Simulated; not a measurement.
Subject: the energy of the reaction as written. Reaction: 4 cell B + 28 C (graphite) → cell A. Negative: the products are lower in energy.

Cell A: a stack of composition Ga4C28N4 on the in-plane vectors of C (diamond, Fd-3m) (111), but not a cut of that crystal, 36 atoms, hexagonal cell of 6.65 Å (38.3 Å²), symmetry P-6, 7.0 Å thick under 15 Å of vacuum, so its graphene and GaN sheets are stretched against graphite and cell B, which raises the reaction energy; planes from bottom to top: C14 | Ga4N4 | C14; a model cell; spin state with PBE: run without spin, k-point mesh 4×4×1.
```
CELL_PARAMETERS angstrom
      6.65433     0.00000     0.00000
      3.32717     5.76282     0.00000
      0.00000     0.00000    22.50166
ATOMIC_POSITIONS crystal
  C  0.71434 0.85707 0.34375
  C  0.66667 0.66667 0.34374
  C  0.85707 0.42859 0.34375
  C  0.80948 0.23815 0.34376
  C  0.42859 0.71434 0.34375
  C  0.38099 0.52384 0.34393
  C  0.57151 0.28571 0.34394
  C  0.52384 0.09516 0.34393
  C  0.14278 0.57151 0.34394
  C  0.09516 0.38099 0.34393
  C  0.28571 0.14278 0.34394
  C  0.23815 0.95238 0.34376
  C  0.00000 0.00000 0.34375
  C  0.95238 0.80948 0.34376
  Ga 0.49990 0.49999 0.50010
  N  0.33333 0.33333 0.50010
  Ga 0.49999 0.00011 0.50010
  N  0.33340 0.83341 0.50009
  Ga 0.00011 0.49990 0.50010
  N  0.83319 0.33340 0.50009
  Ga 0.00000 0.00000 0.50009
  N  0.83341 0.83319 0.50009
  C  0.71434 0.85707 0.65620
  C  0.66667 0.66667 0.65620
  C  0.85707 0.42859 0.65620
  C  0.80948 0.23815 0.65618
  C  0.42859 0.71434 0.65620
  C  0.38099 0.52384 0.65602
  C  0.57151 0.28571 0.65601
  C  0.52384 0.09516 0.65602
  C  0.14277 0.57151 0.65601
  C  0.09516 0.38099 0.65602
  C  0.28571 0.14277 0.65601
  C  0.23815 0.95238 0.65618
  C  0.00000 0.00000 0.65619
  C  0.95238 0.80948 0.65618
```

Cell B: a sheet of composition GaN built on GaN (zinc blende, F-43m) (111), with 1 atoms on that crystal's sites, 2 atoms, hexagonal cell of 3.19 Å (8.8 Å²), symmetry P-6m2, 0.0 Å thick under 16 Å of vacuum, in-plane vectors held at the crystal's; planes from bottom to top: GaN, all atoms in one plane; spin state with PBE: run without spin, k-point mesh 11×11×1.
```
CELL_PARAMETERS angstrom
      3.19471     0.00000     0.00000
      1.59736     2.76670     0.00000
      0.00000     0.00000    16.34618
ATOMIC_POSITIONS crystal
  Ga 0.00000 0.00000 0.50000
  N  0.33333 0.33333 0.50000
```

Reference: C (graphite, P6₃/mmc), 4 atoms in the cell, k-point mesh 18×18×6 on the run's own vectors. Conventional cell: a = b = 2.465 Å, c = 6.742 Å, α = β = 90.00°, γ = 120.00°.

All numbers come from an electronic-structure code, plane waves with PAW, the program's default PAW set, cutoff 420 eV, 500 eV for r2SCAN. The structures are at rest with PBE+D3(BJ), within the held lattices; other levels are single points on them. HSE06 runs on coarser k-point meshes, mended by the PBE difference between the two meshes. Some cells are metallic or hold partly filled levels, where a hybrid on a coarse mesh is less sure. Neutral cells; Fermi-Dirac smearing of at most 0.05 eV in the solids, energies taken to zero width. The lattices are those relaxed with PBE+D3(BJ) or held as stated, so at other levels the solids can be strained, which adds to the spread. Larger cells are relaxed from a start prepared with the learned potential CHGNet, on a coarser mesh till forces fall under 0.03 eV/Å, which some starts already meet. A dispersion term (D3(BJ), or D4 for r2SCAN) was computed beside these levels and is taken off wherever the name lacks it. Nuclei at rest; no vibrational terms. No structure search was made; lower ones may exist. Values are for these cell sizes. A shows partly filled levels with HSE06 but not with PBE, which needn't come from the functional: the k-point meshes differ, and the 4×4×1 mesh misses the zone corner, where the bands of graphene sheets meet. The cells' k-point meshes differ in density, so the last digit is unsettled. Cell A has symmetry P-6 and got no random move, so less symmetric positions, which may lie lower, weren't tried. Cell B has symmetry P-6m2 and got no random move, so less symmetric positions, which may lie lower, weren't tried.

**Question.** Give the value at the level PBE.

**Answer.** 1.00 eV, for 4 cell B + 28 C (graphite) → cell A.

**Question.** How does the value move with the functional?

**Answer.** 
```
Level       value (eV)  less PBE
----------  ----------  --------
PBE+D3(BJ)        1.51      0.51
r2SCAN            1.84      0.84
r2SCAN+D4         2.09      1.09
HSE06             2.00      1.00
```

The levels span 1.09 eV, from PBE (1.00) to r2SCAN+D4 (2.09).
